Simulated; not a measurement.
Start from NaI in the rock salt structure (space group Fm-3m, No. 225; a = 6.528 Å). Axes: x, y, z lie along the cube axes.

All numbers come from an electronic-structure code, PBE, PAW, cutoff 420 eV, no spin-orbit coupling.

Strains are applied to the cell and any free atomic positions relax.

One change was made to it. Results:

The pressure (mean of the normal stresses, compression positive) decreases by 0.074 GPa to -0.07 GPa; the valence-band top at Γ (three highest levels, from the VBM) changes from 0.00, 0.00, 0.00 eV to 0.00, -0.01, -0.01 eV; the band gap drops by 0.02 eV (3.58 eV → 3.56 eV).

Question: Name the change that was made.
(A) uniaxial strain ε_zz = −2.50 %
(B) uniaxial strain ε_zz = +0.50 %
(C) uniaxial strain ε_zz = +3.00 %

Answer: B, uniaxial strain ε_zz = +0.50 %. For comparison, the band gap in the other runs: uniaxial strain ε_zz = −2.50 % gives 3.63 eV; uniaxial strain ε_zz = +3.00 % gives 3.48 eV.

With I present, leaving out spin-orbit coupling can change the band edges. Stability against distortions was not tested.
